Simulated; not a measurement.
Time series of an NVE run of WSe2 (2H layers), cell W32Se64, started from the crystal [in the run: it stayed crystalline; density 9.34 g/cm³]. All values below come from PBE + D3(BJ), large-core Se (plane waves, PAW). Free energies are counted from the first row's. On the run's last frame a denser k-mesh moved the forces by 0.024 eV/Å rms, the static pressure by -0.45 GPa and the free energy by -23 meV/atom, which is about how far such values are converged.

| t (fs) | F − F0 (eV) | E_kin (eV) | P (GPa) | gap at the supercell's Γ (eV) |
|---|---|---|---|---|
| 0.0 | 0.000 | 3.796 | 0.09 | 0.93 |
| 84.0 | 0.025 | 3.771 | 0.40 | 1.00 |
| 168.0 | 0.347 | 3.450 | -0.14 | 0.93 |
| 252.0 | 0.211 | 3.587 | 0.48 | 0.95 |
| 336.0 | 0.340 | 3.458 | 0.05 | 0.95 |
| 420.0 | 0.288 | 3.510 | 0.02 | 0.93 |
| 504.0 | -0.158 | 3.954 | 0.41 | 1.00 |
| 588.0 | 0.138 | 3.659 | -0.13 | 0.87 |
| 672.0 | 0.342 | 3.456 | 0.39 | 0.90 |
| 756.0 | 0.010 | 3.787 | 0.13 | 1.00 |
| 840.0 | 0.380 | 3.417 | -0.04 | 0.91 |
| 924.0 | -0.222 | 4.018 | 0.53 | 0.94 |
| 1008.0 | 0.288 | 3.510 | -0.07 | 0.96 |
| 1092.0 | 0.274 | 3.524 | 0.19 | 0.91 |
| 1176.0 | -0.211 | 4.007 | 0.27 | 0.98 |
| 1260.0 | 0.031 | 3.764 | -0.28 | 0.95 |
| 1344.0 | 0.228 | 3.570 | 0.48 | 0.95 |
| 1428.0 | 0.310 | 3.486 | 0.16 | 0.97 |
| 1512.0 | 0.065 | 3.731 | -0.21 | 0.97 |
| 1596.0 | 0.410 | 3.388 | 0.68 | 0.96 |
| 1680.0 | 0.398 | 3.400 | -0.09 | 0.97 |
| 1764.0 | -0.072 | 3.867 | 0.03 | 0.96 |
| 1848.0 | -0.060 | 3.855 | 0.44 | 0.97 |
| 1932.0 | 0.117 | 3.681 | -0.30 | 0.90 |
| 2016.0 | 0.029 | 3.767 | 0.53 | 0.96 |
| 2100.0 | -0.183 | 3.979 | 0.00 | 0.96 |
| 2184.0 | -0.270 | 4.065 | -0.22 | 0.91 |
| 2268.0 | 0.260 | 3.537 | 0.65 | 0.94 |
| 2352.0 | -0.083 | 3.879 | -0.25 | 0.92 |
| 2436.0 | 0.180 | 3.617 | 0.12 | 0.99 |
| 2520.0 | 0.181 | 3.616 | 0.37 | 0.92 |
| 2604.0 | 0.320 | 3.477 | -0.13 | 0.94 |
| 2688.0 | 0.330 | 3.468 | 0.48 | 0.96 |

**Question.** Estimate the mean temperature and pressure of the run and judge its energy conservation.

**Answer.** With 3N − 3 = 285 degrees of freedom, T = 2⟨E_kin⟩/((3N − 3)k_B) = 298 ± 1 K over all steps; mean pressure 0.15 GPa; F + E_kin drifts by 0.00 meV/atom per ps, negligible against the kinetic energy of 38 meV/atom. The gap at the supercell's Γ point averages 0.95 eV.
